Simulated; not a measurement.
Band offset of SrTiO3/BaTiO3 (001) on SrTiO3 by the potential line-up, from a (001) superlattice of 4 unit cells of SrTiO3 and 4 of BaTiO3 (both in the cubic perovskite type), in-plane lattice that of SrTiO3 strained by +2 %; the cell holds Sr4O24Ti8Ba4 (BaTiO3 held in this type, which need not be the stable form; untilted and non-polar, as the cell's symmetry holds it, where a distortion can lie lower). Offsets are the edge of BaTiO3 less that of SrTiO3.

Levels used, each named beside its values: PBE (plane waves to 420 eV, PAW); r2SCAN (plane waves to 500 eV, PAW); HSE06 (plane waves to 420 eV, PAW). Geometries and values that name no level are of the first. Spin–orbit coupling is left out; the runs are not spin-polarised; PBE gaps are too small against experiment. Its k-point mesh 6×6×1, Fermi–Dirac width 0.01 eV. HSE06 ran on meshes of its own (5×5×5); its edges and gaps are taken over the mesh and over extra points off it, mostly where PBE has its edges.

| quantity (eV) | SrTiO3 | BaTiO3 |
|---|---|---|
| valence edge over the bulk's mean potential (HSE06) | 4.572 | 3.557 |
| conduction edge over the same (HSE06) | 7.743 | 6.723 |

In the superlattice the mean electrostatic potential energy in BaTiO3 lies +0.913 eV against that in SrTiO3 (PBE).

Question: Work out the offsets and the type of alignment.

Answer: Valence: 3.557 − (4.572) + (+0.913) = -0.10 eV. Conduction: 6.723 − (7.743) + (+0.913) = -0.11 eV. The junction is type II (staggered).
